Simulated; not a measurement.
Start of a relaxation of a bare Ag wire along [111], 19 atoms a period:

```xyz
19
Lattice="18.0000 0.0000 0.0000 0.0000 17.0000 0.0000 0.0000 0.0000 7.1880" Properties=species:S:1:pos:R:3 pbc="T T T"
Ag     5.6115     8.5000     4.7920
Ag     6.4586     7.0328     7.1880
Ag     6.4586     9.9672     7.1880
Ag     7.3058     5.5655     2.3960
Ag     7.3058     8.5000     2.3960
Ag     7.3058    11.4345     2.3960
Ag     8.1529     7.0328     4.7920
Ag     8.1529     9.9672     4.7920
Ag     9.0000     5.5655     7.1880
Ag     9.0000     8.5000     0.0000
Ag     9.0000    11.4345     0.0000
Ag     9.8471     7.0328     2.3960
Ag     9.8471     9.9672     2.3960
Ag    10.6942     5.5655     4.7920
Ag    10.6942     8.5000     4.7920
Ag    10.6942    11.4345     4.7920
Ag    11.5413     7.0328     0.0000
Ag    11.5413     9.9672     0.0000
Ag    12.3885     8.5000     2.3960
```

These are PBE (plane waves to 420 eV, PAW) values and carry that method's errors. Mesh 1×1×10. No spin polarisation. It repeats along c; a and b span vacuum. An idealised model, cut from the bulk lattice. Values not marked SOC lack spin–orbit coupling. Fermi–Dirac width 0.05 eV. Atoms and the period are free.

Task: What does it relax into, and how much energy is released?

Result: The free energy falls by 0.589 eV a period.

```xyz
19
Lattice="18.0000 0.0000 0.0000 0.0000 17.0000 0.0000 0.0000 0.0000 6.9492" Properties=species:S:1:pos:R:3 pbc="T T T"
Ag     5.7409     8.5000     4.6610
Ag     6.4902     7.0509     6.9492
Ag     6.4902     9.9491     6.9492
Ag     7.3705     5.6775     2.2882
Ag     7.2450     8.5000     2.3280
Ag     7.3705    11.3225     2.2882
Ag     8.1225     6.9801     4.6212
Ag     8.1225    10.0199     4.6212
Ag     9.0000     5.6018     6.9492
Ag     9.0000     8.5000     0.0000
Ag     9.0000    11.3982     0.0000
Ag     9.8775     6.9801     2.3280
Ag     9.8775    10.0199     2.3280
Ag    10.6295     5.6775     4.6609
Ag    10.7550     8.5000     4.6211
Ag    10.6295    11.3225     4.6609
Ag    11.5098     7.0509    -0.0001
Ag    11.5098     9.9491    -0.0001
Ag    12.2591     8.5000     2.2881
```
